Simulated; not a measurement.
# A computed series for Sn: element substitutions

The reference is Sn (space group I4_1/amd, No. 141; a = 5.8862 Å, c = 3.1837 Å).

Each row replaces one element on all its sites; cell and atoms are relaxed.

Level of theory: Kohn–Sham DFT with the r2SCAN functional, run with PAW and 500 eV plane waves, no spin-orbit coupling.

Candidates:
(a) Sn → H
(b) Sn → Ni
(c) Sn → Cd
(d) Sn → C

Base values:

| Item | Result |
|---|---|
| Shortest interatomic distance | 3.049 Å |

**Question.** Order them by shortest interatomic distance, highest first.

**Answer.** (c) Sn → Cd (2.881 Å), (b) Sn → Ni (2.279 Å), (d) Sn → C (1.542 Å), (a) Sn → H (1.296 Å)

Only Ni was run with spin, and it ended ferromagnetic; the others were run without spin. Stability against distortions was not tested. As relaxed here, H, Ni and Cd are hypothetical phases, not in the database extracts checked. H and C relaxed to the diamond structure (Fd-3m) and so left the parent's structure type. For H this is a lattice of single atoms, not the H₂ molecules of real solid hydrogen, whose bond is much shorter.
